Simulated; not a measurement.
## Quick settings and what they miss: Sc3In (P6_3/mmc, 8 atoms in the cell)

Self-consistent single point.

```yaml
crystal:
  lattice:
    - [6.35406, 0.00000, 0.00000]
    - [-3.17703, 5.50277, 0.00000]
    - [0.00000, 0.00000, 5.18234]
  atoms:
    - { symbol: Sc, position: [0.83082, 0.16918, 0.25000], spin: 1.0 }
    - { symbol: Sc, position: [0.16918, 0.83082, 0.75000], spin: 1.0 }
    - { symbol: Sc, position: [0.66164, 0.83082, 0.75000], spin: 1.0 }
    - { symbol: Sc, position: [0.33836, 0.16918, 0.25000], spin: 1.0 }
    - { symbol: Sc, position: [0.83082, 0.66164, 0.25000], spin: 1.0 }
    - { symbol: Sc, position: [0.16918, 0.33836, 0.75000], spin: 1.0 }
    - { symbol: In, position: [0.33333, 0.66667, 0.25000] }
    - { symbol: In, position: [0.66667, 0.33333, 0.75000] }
```
(The spins are starting values, not results.)

Method of the run: PBEsol, harder PAW files (source: dft) made with PBE (plane waves).

Base settings: basis.ecutwfc = 710 eV; kpoints.mp_grid.grid = 5 5 5; hamiltonian.xc = pbesol; hamiltonian.pseudopotentials = {kind: paw, source: dft}; magnetization.spin_polarized = true; scf.occupations.method = fermi_dirac; scf.occupations.width = 0.1 eV.

Tight run (finer mesh or higher cutoff; not a proven limit): basis.ecutwfc: 710 eV → 995 eV; kpoints.mp_grid.grid: 5 5 5 → 7 7 7; scf.convergence.dr2_threshold: default (1e-07 eV) → 1e-09 eV. It gave Fermi level (on the code's own zero) 11.16 eV; pressure -0.92 GPa; largest force (vector length) 0.048 eV/Å; size of the cell's spin moment 1.74 μB.

Quick runs, as changes from the base:
- A: the base itself
- B: basis.ecutwfc: 710 eV → 425 eV; kpoints.mp_grid.grid: 5 5 5 → 6 6 6
- C: basis.ecutwfc: 710 eV → 425 eV; kpoints.mp_grid.grid: 5 5 5 → 3 3 3; scf.occupations.method: fermi_dirac → cold; scf.occupations.width: 0.1 eV → 0.2 eV
- D: basis.ecutwfc: 710 eV → 570 eV; kpoints.mp_grid.grid: 5 5 5 → 6 6 6; scf.occupations.width: 0.1 eV → 0.2 eV
- E: basis.ecutwfc: 710 eV → 570 eV; kpoints.mp_grid.grid: 5 5 5 → 2 2 2; scf.occupations.method: fermi_dirac → gaussian; scf.occupations.width: 0.1 eV → 0.136 eV; scf.convergence.dr2_threshold: default (1e-07 eV) → 0.001 eV

Energies are extrapolated to zero smearing width, which holds to low order in the width alone.

Dashes: time of C, E, under 30 s.

The count of work is k-points × plane waves × bands × iterations; it is no time. Core times come from one kind of shared machine and are given to one figure; runs under 30 s give none.

Pressures in the table are the program's without its Pulay estimate, at a fixed set of plane waves; the tight run's value above holds the estimate.

The starting cell comes from a database of computed structures (which also holds hypothetical and non-ambient phases and stackings), without a prior relaxation at this level. Its lattice was rescaled by a random factor within 2.5 % of one. The moments shrank to a small part of their start, a low-spin state that need not be the lowest.

```csv
run,energy less tight (meV/atom),pressure less tight (GPa),largest miss in a force vector (eV/Å),size of the net moment less tight (μB/atom),count of work / tight,core time / tight (rough)
A,0.0,-0.01,0.003,0.01,0.28,0.3
B,376.4,-19.16,0.003,0.00,0.25,0.2
C,371.3,-19.14,0.017,0.09,0.058,–
D,-1.7,-0.31,0.002,-0.22,0.40,0.3
E,7.8,-0.12,0.207,-0.13,0.045,–
```

Among the runs at the tight run's level, the energy misses run from 0.0 to 376.4 meV/atom.

Left out of this page: 1 run of the series with a known weakness of the program.

Keys are those of the program.
